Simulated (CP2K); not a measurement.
CP2K run on HgI (P1, 4 atoms in the cell): self-consistent single point.

Computed with CP2K 2026.2 with LDA (Pade form), GPW, DZVP-MOLOPT-SR-GTH basis, GTH-PADE potentials (GTH_POTENTIALS).

The change in words: atoms moved at random. Reference geometry:
```yaml
crystal:
  lattice:
    - [6.89186, 0.00000, 0.00000]
    - [3.16147, 6.12396, 0.00000]
    - [-5.02667, -3.06198, 3.58534]
  atoms:
    - { symbol: Hg, position: [0.88844, 0.88844, 0.00000] }
    - { symbol: Hg, position: [0.11156, 0.11156, 0.00000] }
    - { symbol: I, position: [0.65442, 0.65442, 0.00000] }
    - { symbol: I, position: [0.34558, 0.34558, 0.00000] }
```

Reference input (self-consistent single point, DFT LDA (Pade form), GPW, DZVP-MOLOPT-SR-GTH basis, GTH-PADE potentials (GTH_POTENTIALS)): CUTOFF = 500 Ry; REL_CUTOFF = 60 Ry; SMEAR/METHOD = FERMI_DIRAC; ELECTRONIC_TEMPERATURE = 232.09 K; KPOINTS/SCHEME = MONKHORST-PACK 5 5 5; XC_FUNCTIONAL = PADE; Hg/BASIS_SET = DZVP-MOLOPT-SR-GTH-q12; Hg/POTENTIAL = GTH-PADE-q12; I/BASIS_SET = DZVP-MOLOPT-SR-GTH-q7; I/POTENTIAL = GTH-PADE-q7; METHOD = GPW; EPS_DEFAULT = 1e-10. This run's input differs from it in these lines:

```diff
@@ -68,6 +68,6 @@
     &COORD
-      Hg       8.93178495     5.44077191     0.00000000
-      Hg       1.12155005     0.68318909     0.00000000
-      I        6.57910349     4.00764256     0.00000000
-      I        3.47423151     2.11631844     0.00000000
+      Hg       8.90662454     5.43635653    -0.00504099
+      Hg       1.16209571     0.68829034    -0.05049597
+      I        6.50496766     4.00590029     0.01594402
+      I        3.53298209     2.11737483     0.03959294
     &END COORD
```

The program printed (abridged):

```
 SCF WAVEFUNCTION OPTIMIZATION

  Step     Update method      Time    Convergence         Total energy    Change
     1 NoMix/Diag. 0.20E+00      -     0.79781571      -105.5769678316 -1.06E+02
     2 Broy./Diag. 0.20E+00      -     0.02374651      -106.7093716156 -1.13E+00
     3 Broy./Diag. 0.20E+00      -     0.07600821      -105.9924776619  7.17E-01
     4 Broy./Diag. 0.20E+00      -     0.00874833      -105.4361281878  5.56E-01
     5 Broy./Diag. 0.20E+00      -     0.00641142      -105.4423082653 -6.18E-03
     6 Broy./Diag. 0.20E+00      -     0.00152887      -105.4743817186 -3.21E-02
   [... 10 lines left out ...]
    17 Broy./Diag. 0.20E+00      -     0.00000015      -105.4448185398  2.57E-06
    18 Broy./Diag. 0.20E+00      -     0.00000012      -105.4448181358  4.04E-07
    19 Broy./Diag. 0.20E+00      -     0.00000011      -105.4448186830 -5.47E-07
    20 Broy./Diag. 0.20E+00      -     6.8259E-09      -105.4448187293 -4.63E-08
  *** SCF run converged in    20 steps ***

  Overlap energy of the core charge distribution:               0.00000000988003
  Self energy of the core charge distribution:               -191.89869387775661
  Core Hamiltonian energy:                                     53.01446021671635
  Hartree energy:                                              49.53698149840209
  Exchange-correlation energy:                                -16.09756657654156
  Electronic entropic energy:                                  -0.00000000000000
  Fermi energy:                                                 0.09384378369258

  Total energy:                                              -105.44481872929970
  Total energy (extrapolated to T->0):                       -105.44481872929970

                     Mulliken Population Analysis

   [... lines left out ...]

 STRESS| Analytical stress tensor [bar]
 STRESS|                        x                   y                   z
 STRESS|      x       -3.33571178935E+04  -6.20298765418E+03   8.81039978774E+01
 STRESS|      y       -6.20298765418E+03  -2.43977049667E+04   1.13629723102E+02
 STRESS|      z        8.81039978774E+01   1.13629723102E+02  -2.14689327912E+04
 STRESS| 1/3 Trace                                            -2.64079185505E+04
```

The run converged in 20 iterations. Against the reference run the free energy goes up by 5.9 meV/atom, the pressure goes from -2.09 to -2.64 GPa, the largest force goes from 0.010 to 0.345 eV/Å and the gap on the mesh goes from 1.759 to 1.518 eV.

The starting cell comes from a database of computed structures (which also holds hypothetical and non-ambient phases and stackings), without a prior relaxation at this level. For this run, on top of that: atoms moved at random. Spin-orbit coupling is off. Values carry the incompleteness of an atom-centred basis.

Cost on one core of a shared machine: roughly 50 s.
